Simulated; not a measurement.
# Cr2GeC: response to strain

Base system: Cr2GeC (space group P6_3/mmc, No. 194; a = 2.8986 Å, c = 11.8915 Å; non-magnetic; a cell from a computed database, its experimental status unchecked). Axes: x lies along a and z along c of the hexagonal cell.

Strains are applied to the cell and any free atomic positions relax.

Calculations: plane-wave PAW DFT at the PBEsol level (unnamed code 420 eV), scalar-relativistic without spin-orbit coupling.

Notes on the quantities. pressure: mean of the normal stresses, compression positive; energy relative to the base: free energy F.

| variant | pressure | largest internal atomic displacement | energy relative to the base | volume per atom |
|---|---|---|---|---|
| base | 0.0 GPa | – | 0 meV/atom | 10.82 Å³ |
| isotropic strain −3.59 % | 31.2 GPa | 0.037 Å | +99 meV/atom | 9.69 Å³ |
| isotropic strain −1.95 % | 14.9 GPa | 0.021 Å | +27 meV/atom | 10.20 Å³ |
| isotropic strain +1.28 % | -7.6 GPa | 0.016 Å | +10 meV/atom | 11.24 Å³ |
| uniaxial strain ε_zz = −5.79 % | 16.1 GPa | 0.021 Å | +46 meV/atom | 10.19 Å³ |

Without a gap, meshes like the base's 18×18×4 leave anisotropic stresses uncertain by several tenths of a GPa, and small strain energies with them. Whether these cells are dynamically stable was not tested. Starting moments died away, wholly or in part, for the base; another magnetic solution may exist. All final runs are without spin polarisation. Cr2GeC has a high density of states at the Fermi level and may be magnetic at this level.
